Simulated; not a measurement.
How far PBE and r2SCAN part for ZnCu2SnSe4, Ni on a Cu site

Consider a 16-atom supercell of ZnCu₂SnSe₄ (space group I-4, No. 82; a = 5.764 Å, c = 11.526 Å) at its relaxed geometry.

(Cell as relaxed with PBE.)

Levels (PAW): PBE (420 eV, no spin-orbit coupling); r2SCAN (500 eV, scalar-relativistic without spin-orbit coupling).

Each level relaxes its own structure.

It is then changed as follows: a neutral Ni on a Cu site, atoms relaxed at fixed cell, starting from a slightly rattled geometry.

```json
[
 {"quantity": "pressure", "PBE": "-0.4 GPa", "r2SCAN": "0.0 GPa"},
 {"quantity": "largest displacement of a host atom from its site in the perfect cell", "PBE": "0.09 Å", "r2SCAN": "0.10 Å"}
]
```

PBE's pressure lies 0.31 GPa below r2SCAN's. Neither level is exact; r2SCAN is the comparison here, not a measurement.

The magnetic state is the one reached from the starting moments; the real material's order can differ, and small cells can't hold many antiferromagnetic ones. The cell is small, so the values are those of an ordered compound at a high defect concentration; dilute-limit values will differ. The mesh was chosen for an insulator and is coarse for the gapless case. Spin-polarised in the final run: PBE Ni on a Cu site and r2SCAN Ni on a Cu site; the other runs are not.
